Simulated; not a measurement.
This concerns the energy of configuration A over configuration B. The value is E(A) − E(B).

Cell A: a supercell of 64 sites of KBr (rock salt, Fm-3m) with Li on a K site (3 Br at 2.56 Å); spin state with PBE: run without spin, k-point mesh 2×2×2.
```
CELL_PARAMETERS angstrom
     13.41105     0.00000     0.00000
      0.00000    13.41105     0.00000
      0.00000     0.00000    13.41105
ATOMIC_POSITIONS crystal
  Li 0.04582 0.04582 0.04582
  Br 0.22728 0.00458 0.00458
  K  0.00050 0.25356 0.25356
  Br 0.25070 0.25070 0.25070
  K  0.25356 0.00050 0.25356
  Br 0.00458 0.00458 0.22728
  K  0.25356 0.25356 0.00050
  Br 0.00458 0.22728 0.00458
  K  0.99973 0.99973 0.49821
  Br 0.24939 0.00085 0.49950
  K  0.00024 0.24403 0.75028
  Br 0.25060 0.25060 0.75135
  K  0.24403 0.00024 0.75028
  Br 0.99931 0.99931 0.74203
  K  0.25089 0.25089 0.50138
  Br 0.00085 0.24939 0.49950
  K  0.99973 0.49821 0.99973
  Br 0.24939 0.49950 0.00085
  K  0.00024 0.75028 0.24403
  Br 0.25060 0.75135 0.25060
  K  0.25089 0.50138 0.25089
  Br 0.00085 0.49950 0.24939
  K  0.24403 0.75028 0.00024
  Br 0.99931 0.74203 0.99931
  K  0.00016 0.50068 0.50068
  Br 0.25027 0.50045 0.50045
  K  0.99898 0.75257 0.75257
  Br 0.24994 0.75030 0.75030
  K  0.24980 0.50067 0.75043
  Br 0.00026 0.49623 0.75087
  K  0.24980 0.75043 0.50067
  Br 0.00026 0.75087 0.49623
  K  0.49821 0.99973 0.99973
  Br 0.74203 0.99931 0.99931
  K  0.50138 0.25089 0.25089
  Br 0.75135 0.25060 0.25060
  K  0.75028 0.00024 0.24403
  Br 0.49950 0.00085 0.24939
  K  0.75028 0.24403 0.00024
  Br 0.49950 0.24939 0.00085
  K  0.50068 0.00016 0.50068
  Br 0.75087 0.00026 0.49623
  K  0.50067 0.24980 0.75043
  Br 0.75030 0.24994 0.75030
  K  0.75257 0.99898 0.75257
  Br 0.49623 0.00026 0.75087
  K  0.75043 0.24980 0.50067
  Br 0.50045 0.25027 0.50045
  K  0.50068 0.50068 0.00016
  Br 0.75087 0.49623 0.00026
  K  0.50067 0.75043 0.24980
  Br 0.75030 0.75030 0.24994
  K  0.75043 0.50067 0.24980
  Br 0.50045 0.50045 0.25027
  K  0.75257 0.75257 0.99898
  Br 0.49623 0.75087 0.00026
  K  0.50059 0.50059 0.50059
  Br 0.75048 0.49980 0.49980
  K  0.49946 0.75028 0.75028
  Br 0.74852 0.74852 0.74852
  K  0.75028 0.49946 0.75028
  Br 0.49980 0.49980 0.75048
  K  0.75028 0.75028 0.49946
  Br 0.49980 0.75048 0.49980
```

Cell B: a supercell of 64 sites of KBr (rock salt, Fm-3m) with Li on a K site (6 Br at 3.12 Å); spin state with PBE: run without spin, k-point mesh 2×2×2.
```
CELL_PARAMETERS angstrom
     13.41105     0.00000     0.00000
      0.00000    13.41105     0.00000
      0.00000     0.00000    13.41105
ATOMIC_POSITIONS crystal
  Li 0.00000 0.00000 0.00000
  Br 0.23256 0.00000 0.00000
  K  0.00000 0.24792 0.24792
  Br 0.24965 0.24965 0.24965
  K  0.24792 0.00000 0.24792
  Br 0.00000 0.00000 0.23256
  K  0.24792 0.24792 0.00000
  Br 0.00000 0.23256 0.00000
  K  0.00000 0.00000 0.50000
  Br 0.24835 0.00000 0.50000
  K  0.00000 0.24792 0.75208
  Br 0.24965 0.24965 0.75035
  K  0.24792 0.00000 0.75208
  Br 0.00000 0.00000 0.76744
  K  0.25005 0.25005 0.50000
  Br 0.00000 0.24835 0.50000
  K  0.00000 0.50000 0.00000
  Br 0.24835 0.50000 0.00000
  K  0.00000 0.75208 0.24792
  Br 0.24965 0.75035 0.24965
  K  0.25005 0.50000 0.25005
  Br 0.00000 0.50000 0.24835
  K  0.24792 0.75208 0.00000
  Br 0.00000 0.76744 0.00000
  K  0.00000 0.50000 0.50000
  Br 0.24965 0.50000 0.50000
  K  0.00000 0.75208 0.75208
  Br 0.24965 0.75035 0.75035
  K  0.25005 0.50000 0.74995
  Br 0.00000 0.50000 0.75165
  K  0.25005 0.74995 0.50000
  Br 0.00000 0.75165 0.50000
  K  0.50000 0.00000 0.00000
  Br 0.76744 0.00000 0.00000
  K  0.50000 0.25005 0.25005
  Br 0.75035 0.24965 0.24965
  K  0.75208 0.00000 0.24792
  Br 0.50000 0.00000 0.24835
  K  0.75208 0.24792 0.00000
  Br 0.50000 0.24835 0.00000
  K  0.50000 0.00000 0.50000
  Br 0.75165 0.00000 0.50000
  K  0.50000 0.25005 0.74995
  Br 0.75035 0.24965 0.75035
  K  0.75208 0.00000 0.75208
  Br 0.50000 0.00000 0.75165
  K  0.74995 0.25005 0.50000
  Br 0.50000 0.24965 0.50000
  K  0.50000 0.50000 0.00000
  Br 0.75165 0.50000 0.00000
  K  0.50000 0.74995 0.25005
  Br 0.75035 0.75035 0.24965
  K  0.74995 0.50000 0.25005
  Br 0.50000 0.50000 0.24965
  K  0.75208 0.75208 0.00000
  Br 0.50000 0.75165 0.00000
  K  0.50000 0.50000 0.50000
  Br 0.75035 0.50000 0.50000
  K  0.50000 0.74995 0.74995
  Br 0.75035 0.75035 0.75035
  K  0.74995 0.50000 0.74995
  Br 0.50000 0.50000 0.75035
  K  0.74995 0.74995 0.50000
  Br 0.50000 0.75035 0.50000
```

Plane-wave PAW calculations with the program, its default PAW set, cutoff 420 eV, 500 eV for r2SCAN. The structures are at rest with PBE, within the held lattices; other levels are single points on them. Neutral cells; Fermi-Dirac smearing of at most 0.05 eV in the solids, energies taken to zero width. The lattices are those relaxed with PBE, so at other levels the solids can be strained, which adds to the spread. Larger cells are relaxed from a start prepared with the learned potential CHGNet, on a coarser mesh till forces fall under 0.03 eV/Å, which some starts already meet. A dispersion term (D3(BJ), or D4 for r2SCAN) was computed beside these levels and is taken off wherever the name lacks it. Static lattices, no vibrational contributions. No structure search was made; lower ones may exist. Values are for these cell sizes. Cell A has symmetry R3m within 0.02 Å and got no random move, so less symmetric positions, which may lie lower, weren't tried. Cell B has symmetry Pm-3m within 0.02 Å and got no random move, so symmetry holds its Li at the centre of the K site; cell A is the same defect with Li off the centre.

**Question.** What is the computed value (PBE)?

**Answer.** -0.15 eV for A less B, so A lies lower: on this PBE lattice Li prefers to sit off the centre of the K site. Whether the centred site B is a saddle or a local minimum wasn't tested.

**Question.** How does the value move with the functional?

**Answer.** 
```tsv
Level	value (eV)	less PBE
r2SCAN	-0.14	0.01
HSE06	-0.18	-0.03
```

The levels shown span only 0.04 eV, too little to tell them apart.
